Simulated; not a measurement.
The structure below was relaxed with Kohn–Sham DFT with the PBE-D3(BJ) functional, run with PAW and 420 eV plane waves, without spin-orbit coupling, earlier PAW set.

Space group R3m, hexagonal axes (No. 160); a = 3.282 Å, b = 3.282 Å, c = 18.994 Å, α = 90.00°, β = 90.00°, γ = 120.00°

| atom | site | symmetry | x | y | z |
|---|---|---|---|---|---|
| Se | 3a | 3m | 0.0000 | 0.0000 | 0.6670 |
| Mo | 3a | 3m | 0.0000 | 0.0000 | 0.2456 |
| Se | 3a | 3m | 0.0000 | 0.0000 | 0.4911 |

Write out a cell with all atoms.


```cif
data_Mo3Se6
_chemical_formula_sum 'Se6 Mo3'
_space_group_name_H-M_alt 'P 1'
_space_group_IT_number 1
_cell_length_a 3.28234
_cell_length_b 3.28234
_cell_length_c 18.99356
_cell_angle_alpha 90.000
_cell_angle_beta 90.000
_cell_angle_gamma 120.000
loop_
_space_group_symop_operation_xyz
  'x, y, z'
loop_
_atom_site_label
_atom_site_type_symbol
_atom_site_fract_x
_atom_site_fract_y
_atom_site_fract_z
_atom_site_occupancy
Se1 Se 0.66667 0.33333 0.00033 1
Mo1 Mo 0.00000 0.00000 0.24564 1
Se2 Se 0.33333 0.66667 0.15773 1
Se3 Se 0.33333 0.66667 0.33366 1
Mo2 Mo 0.66667 0.33333 0.57897 1
Se4 Se 0.00000 0.00000 0.49107 1
Se5 Se 0.00000 0.00000 0.66700 1
Mo3 Mo 0.33333 0.66667 0.91231 1
Se6 Se 0.66667 0.33333 0.82440 1
```
This is the conventional cell.

Stability against distortions was not tested. The cell was made from MoSe₂ in the 2H-MoS2 type structure (space group P6_3/mmc, No. 194; layered, stacked along the Cartesian z axis) by this change: the layers are restacked (one layer a cell, next layer shifted by a/√3 one way, start R3m; a/√3 is a third of the long diagonal of a hexagonal layer's cell, and shifts in brackets are in units of the in-plane vectors) and relaxed.
